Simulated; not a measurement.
Cell and atoms of amorphous Ge₄₈Se₉₆: The frame is taken from the quench, at a set temperature of 300 K (mean kinetic temperature of the stretch 302 K), run with the CHGNet potential and a short-range wall. The volume is set by the preparation, not predicted. It is a model cell: composition and starting density were chosen by hand, and all elements were melted together. Levels lie close to the Fermi energy in this frame, and no moments were tried. The stretch lasted under a few ps.

```yaml
crystal:
  lattice:
    - [16.21711, 0.00000, 0.00000]
    - [0.00000, 16.21711, 0.00000]
    - [0.00000, 0.00000, 16.21711]
  atoms:
    - { symbol: Ge, position: [0.92675, 0.14962, 0.41062] }
    - { symbol: Ge, position: [0.08604, 0.49134, 0.13692] }
    - { symbol: Ge, position: [0.67467, 0.85650, 0.24739] }
    - { symbol: Ge, position: [0.11118, 0.21155, 0.38932] }
    - { symbol: Ge, position: [0.59867, 0.44908, 0.73937] }
    - { symbol: Ge, position: [0.37464, 0.72421, 0.53134] }
    - { symbol: Ge, position: [0.73516, 0.97198, 0.03088] }
    - { symbol: Ge, position: [0.26019, 0.81765, 0.42384] }
    - { symbol: Ge, position: [0.14599, 0.18620, 0.60310] }
    - { symbol: Ge, position: [0.95876, 0.34900, 0.77777] }
    - { symbol: Ge, position: [0.63959, 0.45598, 0.55756] }
    - { symbol: Ge, position: [0.25247, 0.53251, 0.88991] }
    - { symbol: Ge, position: [0.72578, 0.31826, 0.86196] }
    - { symbol: Ge, position: [0.46202, 0.30134, 0.10446] }
    - { symbol: Ge, position: [0.83668, 0.61831, 0.11077] }
    - { symbol: Ge, position: [0.29238, 0.05315, 0.82122] }
    - { symbol: Ge, position: [0.25269, 0.00509, 0.36984] }
    - { symbol: Ge, position: [0.59829, 0.94588, 0.63605] }
    - { symbol: Ge, position: [0.91024, 0.42446, 0.00913] }
    - { symbol: Ge, position: [0.81244, 0.02842, 0.57733] }
    - { symbol: Ge, position: [0.34348, 0.20553, 0.30056] }
    - { symbol: Ge, position: [0.83074, 0.95764, 0.22893] }
    - { symbol: Ge, position: [0.13871, 0.20527, 0.83341] }
    - { symbol: Ge, position: [0.06786, 0.65728, 0.32583] }
    - { symbol: Ge, position: [0.50277, 0.89869, 0.10198] }
    - { symbol: Ge, position: [0.22424, 0.13778, 0.97380] }
    - { symbol: Ge, position: [0.95173, 0.86662, 0.68829] }
    - { symbol: Ge, position: [0.22077, 0.99751, 0.17094] }
    - { symbol: Ge, position: [0.60190, 0.32824, 0.95560] }
    - { symbol: Ge, position: [0.97496, 0.75957, 0.93691] }
    - { symbol: Ge, position: [0.67751, 0.08041, 0.34455] }
    - { symbol: Ge, position: [0.24137, 0.57557, 0.46651] }
    - { symbol: Ge, position: [0.65817, 0.51571, 0.34216] }
    - { symbol: Ge, position: [0.02370, 0.68349, 0.51628] }
    - { symbol: Ge, position: [0.38772, 0.50677, 0.76041] }
    - { symbol: Ge, position: [0.74098, 0.70779, 0.81722] }
    - { symbol: Ge, position: [0.91472, 0.28728, 0.19713] }
    - { symbol: Ge, position: [0.18632, 0.81933, 0.85813] }
    - { symbol: Ge, position: [0.57725, 0.28937, 0.35519] }
    - { symbol: Ge, position: [0.48787, 0.75129, 0.72926] }
    - { symbol: Ge, position: [0.48493, 0.10439, 0.65703] }
    - { symbol: Ge, position: [0.48777, 0.72435, 0.13807] }
    - { symbol: Ge, position: [0.49047, 0.94852, 0.85366] }
    - { symbol: Ge, position: [0.86778, 0.51263, 0.31334] }
    - { symbol: Ge, position: [0.90372, 0.03064, 0.77764] }
    - { symbol: Ge, position: [0.14854, 0.77104, 0.13351] }
    - { symbol: Ge, position: [0.45927, 0.53929, 0.18564] }
    - { symbol: Ge, position: [0.13278, 0.41909, 0.63622] }
    - { symbol: Se, position: [0.84364, 0.89254, 0.79402] }
    - { symbol: Se, position: [0.79366, 0.47886, 0.07568] }
    - { symbol: Se, position: [0.26477, 0.87238, 0.10358] }
    - { symbol: Se, position: [0.38038, 0.17404, 0.76795] }
    - { symbol: Se, position: [0.19354, 0.29188, 0.70477] }
    - { symbol: Se, position: [0.59844, 0.78773, 0.63839] }
    - { symbol: Se, position: [0.34434, 0.95681, 0.25355] }
    - { symbol: Se, position: [0.92704, 0.11044, 0.23139] }
    - { symbol: Se, position: [0.13790, 0.05370, 0.85780] }
    - { symbol: Se, position: [0.35811, 0.65052, 0.19255] }
    - { symbol: Se, position: [0.49848, 0.23442, 0.56593] }
    - { symbol: Se, position: [0.38416, 0.46864, 0.91530] }
    - { symbol: Se, position: [0.88258, 0.66500, 0.81637] }
    - { symbol: Se, position: [0.93658, 0.71191, 0.65667] }
    - { symbol: Se, position: [0.51293, 0.48618, 0.31224] }
    - { symbol: Se, position: [0.70182, 0.94349, 0.53041] }
    - { symbol: Se, position: [0.80850, 0.38085, 0.26435] }
    - { symbol: Se, position: [0.19498, 0.72244, 0.26359] }
    - { symbol: Se, position: [0.92691, 0.73107, 0.09449] }
    - { symbol: Se, position: [0.22404, 0.92962, 0.50199] }
    - { symbol: Se, position: [0.55465, 0.82360, 0.84875] }
    - { symbol: Se, position: [0.48782, 0.22393, 0.95604] }
    - { symbol: Se, position: [0.84025, 0.42380, 0.86159] }
    - { symbol: Se, position: [0.70428, 0.09012, 0.93668] }
    - { symbol: Se, position: [0.51811, 0.00746, 0.98569] }
    - { symbol: Se, position: [0.07912, 0.93276, 0.65966] }
    - { symbol: Se, position: [0.99052, 0.22487, 0.84371] }
    - { symbol: Se, position: [0.06338, 0.75844, 0.79899] }
    - { symbol: Se, position: [0.36145, 0.92073, 0.77705] }
    - { symbol: Se, position: [0.46274, 0.97752, 0.58657] }
    - { symbol: Se, position: [0.87365, 0.93544, 0.99168] }
    - { symbol: Se, position: [0.92315, 0.92397, 0.55479] }
    - { symbol: Se, position: [0.01977, 0.37750, 0.55136] }
    - { symbol: Se, position: [0.46383, 0.42148, 0.67333] }
    - { symbol: Se, position: [0.65477, 0.57899, 0.47775] }
    - { symbol: Se, position: [0.81434, 0.81790, 0.27576] }
    - { symbol: Se, position: [0.72401, 0.27761, 0.01228] }
    - { symbol: Se, position: [0.43204, 0.79398, 0.02040] }
    - { symbol: Se, position: [0.57863, 0.33698, 0.18501] }
    - { symbol: Se, position: [0.00115, 0.07246, 0.67486] }
    - { symbol: Se, position: [0.13801, 0.08235, 0.07912] }
    - { symbol: Se, position: [0.43277, 0.31662, 0.36827] }
    - { symbol: Se, position: [0.27140, 0.58498, 0.74730] }
    - { symbol: Se, position: [0.98127, 0.58150, 0.23282] }
    - { symbol: Se, position: [0.77012, 0.60767, 0.27154] }
    - { symbol: Se, position: [0.67955, 0.31337, 0.72515] }
    - { symbol: Se, position: [0.57927, 0.45136, 0.88518] }
    - { symbol: Se, position: [0.87933, 0.64912, 0.45655] }
    - { symbol: Se, position: [0.73797, 0.04594, 0.15515] }
    - { symbol: Se, position: [0.22811, 0.63816, 0.00315] }
    - { symbol: Se, position: [0.41835, 0.83293, 0.44353] }
    - { symbol: Se, position: [0.57747, 0.60525, 0.11451] }
    - { symbol: Se, position: [0.50912, 0.60428, 0.77051] }
    - { symbol: Se, position: [0.35153, 0.78051, 0.67858] }
    - { symbol: Se, position: [0.12988, 0.96303, 0.28904] }
    - { symbol: Se, position: [0.68450, 0.38016, 0.41295] }
    - { symbol: Se, position: [0.82093, 0.02854, 0.36852] }
    - { symbol: Se, position: [0.58773, 0.03258, 0.76407] }
    - { symbol: Se, position: [0.34081, 0.04982, 0.97111] }
    - { symbol: Se, position: [0.37858, 0.08793, 0.38263] }
    - { symbol: Se, position: [0.98778, 0.29005, 0.36664] }
    - { symbol: Se, position: [0.22755, 0.27852, 0.93798] }
    - { symbol: Se, position: [0.30757, 0.70654, 0.89446] }
    - { symbol: Se, position: [0.11819, 0.53367, 0.39056] }
    - { symbol: Se, position: [0.43244, 0.58975, 0.52448] }
    - { symbol: Se, position: [0.39705, 0.17219, 0.16398] }
    - { symbol: Se, position: [0.26222, 0.47299, 0.56653] }
    - { symbol: Se, position: [0.36084, 0.62575, 0.38935] }
    - { symbol: Se, position: [0.37851, 0.41526, 0.14642] }
    - { symbol: Se, position: [0.59478, 0.96587, 0.29868] }
    - { symbol: Se, position: [0.89460, 0.50700, 0.45479] }
    - { symbol: Se, position: [0.19707, 0.21827, 0.26820] }
    - { symbol: Se, position: [0.95727, 0.98070, 0.15672] }
    - { symbol: Se, position: [0.70673, 0.53562, 0.67893] }
    - { symbol: Se, position: [0.21212, 0.69874, 0.54784] }
    - { symbol: Se, position: [0.08611, 0.42616, 0.80504] }
    - { symbol: Se, position: [0.06349, 0.35489, 0.18138] }
    - { symbol: Se, position: [0.91384, 0.27825, 0.04290] }
    - { symbol: Se, position: [0.92297, 0.31579, 0.63184] }
    - { symbol: Se, position: [0.22274, 0.54592, 0.12517] }
    - { symbol: Se, position: [0.80342, 0.10561, 0.69555] }
    - { symbol: Se, position: [0.21745, 0.25136, 0.47807] }
    - { symbol: Se, position: [0.02178, 0.77843, 0.39204] }
    - { symbol: Se, position: [0.70832, 0.59474, 0.93481] }
    - { symbol: Se, position: [0.85804, 0.07673, 0.92440] }
    - { symbol: Se, position: [0.77703, 0.70418, 0.98465] }
    - { symbol: Se, position: [0.66494, 0.84959, 0.09471] }
    - { symbol: Se, position: [0.09421, 0.85098, 0.97340] }
    - { symbol: Se, position: [0.28750, 0.09626, 0.67266] }
    - { symbol: Se, position: [0.01921, 0.52947, 0.00895] }
    - { symbol: Se, position: [0.55144, 0.76597, 0.26287] }
    - { symbol: Se, position: [0.58357, 0.16881, 0.47435] }
    - { symbol: Se, position: [0.05587, 0.08015, 0.43497] }
    - { symbol: Se, position: [0.62837, 0.19658, 0.24498] }
    - { symbol: Se, position: [0.05141, 0.52710, 0.71111] }
    - { symbol: Se, position: [0.79798, 0.16774, 0.48548] }
```

All values below come from PBE, scalar-relativistic without spin-orbit coupling, PAW (unnamed code default set, large-core Se) (plane waves to 420 eV). Sampling: the zone centre alone; Fermi-Dirac width 0.05 eV; no spin polarisation. One k-point is coarse where levels lie close to the Fermi energy, as here: forces can move by some tenths of an eV/Å on a denser mesh.

### Question
What static pressure (without the ions' kinetic part) does the frame have on this sampling and cutoff?

### Answer
1.36 GPa

### Question
Give the forces on the atoms.

### Answer

```csv
atom,Fx,Fy,Fz
Ge1,0.14,0.41,-0.93
Ge2,-0.06,-0.34,0.10
Ge3,-0.84,-0.60,-0.54
Ge4,0.38,-0.17,-0.13
Ge5,0.99,-0.37,-0.44
Ge6,-0.20,0.29,1.15
Ge7,-0.58,-0.16,-0.25
Ge8,0.00,-1.49,-1.10
Ge9,0.70,-0.04,-0.25
Ge10,-0.19,0.55,-0.07
Ge11,-0.06,0.22,0.26
Ge12,-0.53,-0.38,0.38
Ge13,0.37,0.19,0.17
Ge14,-0.32,-1.27,-0.08
Ge15,-0.54,0.55,0.35
Ge16,0.56,-0.95,0.26
Ge17,-0.52,-0.49,0.20
Ge18,-0.35,-1.26,0.13
Ge19,-0.09,-0.39,-0.52
Ge20,0.37,-0.28,-1.33
Ge21,0.43,0.27,-0.15
Ge22,0.68,0.57,0.52
Ge23,0.07,0.89,-0.99
Ge24,1.27,0.51,-0.22
Ge25,0.41,1.03,-0.06
Ge26,-0.02,-1.12,0.82
Ge27,-0.75,-1.73,0.15
Ge28,-0.71,-0.52,0.15
Ge29,-1.62,-0.64,0.21
Ge30,0.10,-0.03,-0.41
Ge31,0.09,0.22,0.37
Ge32,-0.67,0.35,-0.30
Ge33,-0.30,0.15,0.60
Ge34,-0.50,-0.07,0.24
Ge35,1.02,0.53,1.63
Ge36,-0.36,-0.43,0.10
Ge37,0.68,0.07,0.04
Ge38,0.41,0.04,-0.08
Ge39,0.20,-1.41,0.17
Ge40,0.49,-0.28,0.30
Ge41,-0.25,1.05,0.48
Ge42,-0.48,-1.18,-0.18
Ge43,-0.68,0.38,-0.42
Ge44,0.48,-1.50,-0.43
Ge45,-0.81,-0.06,0.67
Ge46,-0.35,0.20,-0.82
Ge47,0.55,-0.02,-0.41
Ge48,0.48,0.45,-0.25
Se49,0.93,-0.09,-0.72
Se50,-0.07,-0.22,0.13
Se51,-0.25,-0.22,0.07
Se52,0.06,-0.26,-0.60
Se53,0.17,0.03,0.00
Se54,0.08,0.59,-0.23
Se55,0.43,-0.03,-0.06
Se56,0.76,0.98,-0.22
Se57,0.24,0.22,0.35
Se58,1.09,0.05,0.01
Se59,-0.80,-0.17,1.19
Se60,-0.09,0.09,-1.05
Se61,0.60,0.16,0.00
Se62,-0.10,0.83,-0.32
Se63,0.10,0.33,0.26
Se64,-0.31,0.22,0.11
Se65,0.67,-0.17,-0.01
Se66,-0.43,-0.39,0.81
Se67,1.31,0.81,-0.09
Se68,-0.34,1.95,0.61
Se69,0.08,-1.17,-0.06
Se70,0.32,1.21,0.81
Se71,0.55,-0.02,-0.13
Se72,0.24,-0.53,0.17
Se73,0.39,0.00,0.10
Se74,0.78,1.14,0.98
Se75,-0.40,-0.73,0.55
Se76,0.16,-0.46,-0.30
Se77,-0.01,0.90,0.91
Se78,-0.28,0.02,-0.74
Se79,0.37,-0.15,-0.29
Se80,-1.34,0.62,-1.08
Se81,0.60,0.13,-1.19
Se82,0.15,-0.84,-0.81
Se83,0.06,0.55,0.05
Se84,-0.53,-0.30,0.01
Se85,0.91,0.09,0.18
Se86,0.49,-0.59,0.17
Se87,0.78,-0.07,-0.51
Se88,1.32,-0.96,-0.21
Se89,-0.40,0.40,0.57
Se90,-0.89,-0.01,0.02
Se91,-0.74,-0.08,-0.69
Se92,-0.38,-0.12,-0.61
Se93,-1.05,0.63,-0.62
Se94,-0.08,-0.33,-0.60
Se95,-0.33,0.96,1.07
Se96,0.35,0.28,0.49
Se97,-0.08,0.71,0.02
Se98,-0.25,0.42,0.00
Se99,0.22,-0.25,0.25
Se100,-0.80,-0.58,-0.32
Se101,-0.31,0.69,0.03
Se102,0.52,-0.61,-0.32
Se103,0.23,0.46,-0.62
Se104,-0.12,-0.35,-0.32
Se105,-0.45,-0.92,-0.66
Se106,0.47,0.26,-0.41
Se107,-0.19,0.80,0.19
Se108,0.31,0.11,0.56
Se109,-0.29,-0.20,0.21
Se110,-0.26,-0.30,-0.05
Se111,-0.39,1.22,-0.22
Se112,0.12,0.16,0.31
Se113,-0.03,0.27,-0.62
Se114,-0.02,0.56,-0.12
Se115,-0.02,-0.63,0.10
Se116,0.21,-0.90,0.29
Se117,-0.41,0.40,-0.64
Se118,-0.20,-0.13,0.46
Se119,-0.29,-0.43,0.17
Se120,0.19,-0.12,-0.49
Se121,0.21,0.31,0.65
Se122,-0.40,-0.23,-0.13
Se123,0.38,0.66,-0.46
Se124,-0.56,-0.05,1.48
Se125,-0.14,0.01,0.24
Se126,-0.06,0.34,-0.35
Se127,-0.66,-0.53,1.07
Se128,-0.79,-0.86,0.64
Se129,-0.54,0.68,0.93
Se130,-0.12,0.00,0.95
Se131,0.07,0.28,0.26
Se132,-0.99,-0.63,-1.30
Se133,-0.07,0.15,0.18
Se134,0.20,0.70,0.69
Se135,-0.26,-0.45,-0.41
Se136,0.38,0.44,0.74
Se137,-0.40,0.54,-1.02
Se138,-0.19,-0.49,-0.27
Se139,0.14,0.47,0.76
Se140,1.05,-0.05,-1.24
Se141,-0.01,0.05,0.60
Se142,0.14,0.37,0.38
Se143,0.21,0.84,-0.62
Se144,0.05,-0.20,0.88
```
(forces in eV/Å)
